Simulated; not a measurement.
Bond-angle distributions (per cent of the angles at each element, bins of 10°) of a relaxed model of amorphous Si36C20H14 at 2.28 g/cm³. Method: PBE, scalar-relativistic without spin-orbit coupling (plane waves to 420 eV, PAW).

The cell was made by melting and quenching with the CHGNet potential and then relaxed with DFT. The hot cell started wider than the set density and was brought back towards it in steps. It is the lowest in DFT energy of 2 quenches. It is a model cell: composition and starting density were chosen by hand, and all elements were melted together. No dispersion term was used. Its density started from a set value of 2.20 and ended at 2.28 g/cm³. The quench (nominally 370 K/ps over its main leg) was far faster than any real one, so the model tends to hold more defects than a real film. A cell of this size samples the disorder only roughly. The volume was free in the relaxation, at fixed shape. Stress components on the final sampling reach 3.2 GPa. On a 2×2×2 Γ-centred mesh force components of up to 0.21 eV/Å stay, since the relaxation ran on one k-point at (1/4, 1/4, 1/4).

Cut-offs for bonds: Si-Si 2.74 Å, Si-C 2.20 Å, Si-H 1.72 Å, C-C 1.76 Å, C-H 1.32 Å, H-H 0.90 Å.

```
angle (°)  at Si  at C
---------  -----  ----
50-60          2     0
60-70          3     0
70-80          3     1
80-90          7     7
90-100        16    11
100-110       16    33
110-120       22    26
120-130       12    13
130-140        6     6
140-150        4     2
150-160        1     1
160-170        1     0
170-180        0     0
```

The table starts at 50°. The Si column falls short of 100% because the rest of the angles at Si are smaller than that.

The distributions go with these counts of neighbours within the cut-offs, cation contacts included: Si mean 4.3, most often 4; C mean 3.8, most often 4.
